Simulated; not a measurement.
Task: Name crystals whose hole conductivity mass lies between 3 and 4.8 mₑ and whose electron conductivity mass lies between 0.31 and 0.48 mₑ, by PBEsol, rigid bands.

Result: Many crystals can fit; among those computed here:
- CdF2 (Fm-3m): 3.0 mₑ, 0.38 mₑ
- Rb₂S (Fm-3m): 4.1 mₑ, 0.34 mₑ
- Cs₂O (R-3m): 3.8 mₑ, 0.38 mₑ
- RbCl (Fm-3m): 3.3 mₑ, 0.43 mₑ
- KCl (Fm-3m): 3.5 mₑ, 0.45 mₑ

Masses are for dilute carriers at 300 K, harmonic means over directions unless an axis is named. Spin-orbit coupling is left out.

Formula and space group known from diffraction (Crystallography Open Database), not checked to be the room-temperature form: CdF2 (Fm-3m), Cs2O (R-3m), Rb2S (Fm-3m).
